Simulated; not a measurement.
L1₂ (Cu3Au-type) Pd3Fe was calculated with PBE-D4 (PAW).

The input as run:

Input:
```yaml
crystal:
  lattice:
    - [3.8309273532, 0.0, 0.0]
    - [0.0, 3.8309273532, 0.0]
    - [0.0, 0.0, 3.8309273532]
  atoms:
    - { symbol: Fe, position: [0.0, 0.0, 0.0], spin: 3.0 }
    - { symbol: Pd, position: [0.0, 0.5, 0.5], spin: 0.0 }
    - { symbol: Pd, position: [0.5, 0.0, 0.5], spin: 0.0 }
    - { symbol: Pd, position: [0.5, 0.5, 0.0], spin: 0.0 }
basis:
  ecutwfc: 520
  ecutrho_ratio: 4
  xc_grid: 2
kpoints:
  mp_grid: { grid: [14, 14, 14] }
hamiltonian:
  xc: pbe
  dispersion: d4
  pseudopotentials: { kind: paw }
scf:
  occupations: { method: fermi_dirac, width: 0.05 }
  convergence: { dr2_threshold: 0.0000000004 }
output:
  forces: true
  stress: true
  eigenvalues: true
magnetization:
  spin_polarized: true
```

Question: How many irreducible k-points, plane waves at Γ does the program set up, and what pressure does the run end with?

Answer: 120 irreducible k-points, 1503 plane waves at Γ; P = 3.89 GPa, so the cell is compressed on average and its volume would grow at this level.

Output (set-up and result lines):

```
Crystal: 4 atoms, lattice volume = 56.223 Å³
Basis set: ecut = 520 eV, 1503 PW (Γ), exchange–correlation on 60×60×60 points (8 copies of the dense FFT grid, shifted against one another)
Bands: 44, of which v1, the nominal top of the filled ones, is band 35 counted from 1 (34 counted from 0)
Symmetry: 48 space group operations
Space group: Pm-3m (ITA 221), of the structure as read, at distance tolerance 3.8e-5 Å
k-points: 120 of 2744
Initial density: superposition of atomic densities (chi_scale 0.1, normalization cell)
Functional: x = pbe(κ = 0.804, μ = 0.2195149727645171), c = pbe(β = 0.06672455060314922)
spin=Collinear: Kerker preconditioning applied to the charge; magnetization (m = ρ↑ − ρ↓) channel mixes plain (no charge-response kernel on spin).
SCF 1 converged in 15 iterations: F = -25401.187275 eV  dr2 = 1.39e-10
SCF converged after 15 iterations
Magnetization: 4.2557 μB (37.1278 up, 32.8722 down)
Free energy (F): -25401.187275 eV
Internal energy: -25401.162335 eV  (E = F + TS)
E sigma→0 (E₀):  -25401.174805 eV
Fermi energy:    19.830762 eV
--- Forces (eV/Å), atoms counted from 1 ---
  atom   1  Fe    -0.00000000     0.00000000     0.00000000
  atom   2  Pd     0.00000000     0.00000000     0.00000000
  atom   3  Pd     0.00000000    -0.00000000     0.00000000
  atom   4  Pd    -0.00000000    -0.00000000     0.00000000
--- Stress (GPa, compression-positive) ---
        3.894795       0.000000      -0.000000
        0.000000       3.894795       0.000000
        0.000000       0.000000       3.894795
  P = ⅓ Tr σ = 3.8948 GPa (38.948 kbar)
```

The cell is one volume of an energy–volume scan, off the minimum.
